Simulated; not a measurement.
Take Rh in the fcc (Cu type) structure (space group Fm-3m, No. 225; a = 3.832 Å; relaxed with 0.1 eV smearing) as the base. Axes: x, y, z lie along the cube axes.

The values are results of plane-wave PAW DFT at the PBE level (unnamed code 420 eV), no spin-orbit coupling, not measurements.

Modification: uniaxial strain ε_zz = +2.00 %, all other strain components held at zero, atoms relaxed at fixed cell.

How does this affect the stress?

The stress (xx, yy, zz, yz, xz, xy; compression positive) amounts to (-3.3, -3.3, -7.6, 0.0, 0.0, 0.0) GPa.

How does this affect the energy relative to the base?

The energy grows by 6.8 meV/atom.

No phonon test of stability was made. All final runs are without spin polarisation. Rh lies near a magnetic instability that expansion can trigger; it was not tested.
